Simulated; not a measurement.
ZrCl2 (R3m, No. 160), treated with LDA (PAW).

Settings: plane-wave cutoff 520 eV, 12×12×12 k mesh, Fermi–Dirac smearing 0.01 eV, scalar-relativistic PAW data made under PBE.

Computed at the level's own relaxed cell.

Q: Give the computed lattice parameter c, smallest direct gap on the k points sampled, band gap and Γ–Γ gap.

A: 
lattice parameter c: 18.877 Å
smallest direct gap on the k points sampled: 1.49 eV
band gap: 0.79 eV
Γ–Γ gap: 2.11 eV

Note: the volume lies 5 % below that of the published cell.

Spin–orbit coupling is not included.

The computed numbers hold no vibrational or temperature effects.

It cost roughly 40 core-seconds of CPU time.
